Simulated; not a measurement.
## GaN, response to strain

The reference is GaN in the wurtzite structure (space group P6_3mc, No. 186).

```
GaN
1.0
    3.21837     0.00000     0.00000
   -1.60918     2.78719     0.00000
    0.00000     0.00000     5.24320
Ga N
2 2
Cartesian
  0.00000   1.85813   0.00071
  1.60918   0.92906   2.62231
  0.00000   1.85813   1.97597
  1.60918   0.92906   4.59757
```

Cartesian axes are those of the cell as printed.

Strains are applied to the cell and any free atomic positions relax.

All numbers come from an electronic-structure code, PBE, PAW, cutoff 420 eV, scalar-relativistic without spin-orbit coupling.

| uniaxial strain ε_xx (%) | band gap (eV) |
|---|---|
| 0 | 1.71 |
| 0.6 | 1.66 |
| 1.2 | 1.62 |
| 1.8 | 1.57 |
| 2.4 | ? |
| 3 | 1.48 |

Task: Fit E_g = E₀ + Dε (ε in %) to the rows shown and predict the withheld row.

Result: Least squares on the printed values gives E₀ = 1.71 eV, D = -76.4 meV per % of strain (largest residual 0.00 eV); this predicts 1.53 eV, and the run gives 1.52 eV, in agreement.

Stability against distortions was not tested.
